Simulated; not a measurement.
## A computed series for Hf: response to strain

Take Hf in the hcp (Mg type) structure (space group P6_3/mmc, No. 194; relaxed with 0.1 eV smearing) as the base.

```yaml
crystal:
  lattice:
    - [3.20400, 0.00000, 0.00000]
    - [-1.60200, 2.77474, 0.00000]
    - [0.00000, 0.00000, 5.07257]
  atoms:
    - { symbol: Hf, position: [0.66667, 0.33333, 0.75000] }
    - { symbol: Hf, position: [0.33333, 0.66667, 0.25000] }
```

Cartesian axes are those of the cell as printed.

Strains are applied to the cell and any free atomic positions relax.

Calculations: PBE (PAW, spin-orbit coupling left out).

Notes on the quantities. energy relative to the base: free energy F.

| case | energy relative to the base | volume per atom |
|---|---|---|
| base | 0 meV/atom | 22.55 Å³ |
| tensor shear ε_xz = +1.71 % | +4.1 meV/atom | 22.54 Å³ |
| tensor shear ε_xz = +0.86 % | +1.0 meV/atom | 22.55 Å³ |
| tensor shear ε_xz = +0.29 % | +0.1 meV/atom | 22.55 Å³ |
| tensor shear ε_xz = +2.00 % | (withheld) | 22.54 Å³ |
| tensor shear ε_xz = +1.14 % | (withheld) | 22.55 Å³ |
| tensor shear ε_xz = +0.57 % | (withheld) | 22.55 Å³ |
| tensor shear ε_xz = +1.43 % | +2.9 meV/atom | 22.54 Å³ |

**Question.** Complete the table.

**Answer.** 
- tensor shear ε_xz = +2.00 %, energy relative to the base: +5.6 meV/atom
- tensor shear ε_xz = +1.14 %, energy relative to the base: +1.8 meV/atom
- tensor shear ε_xz = +0.57 %, energy relative to the base: +0.5 meV/atom

Stability against distortions was not tested. The final runs are not spin-polarised.
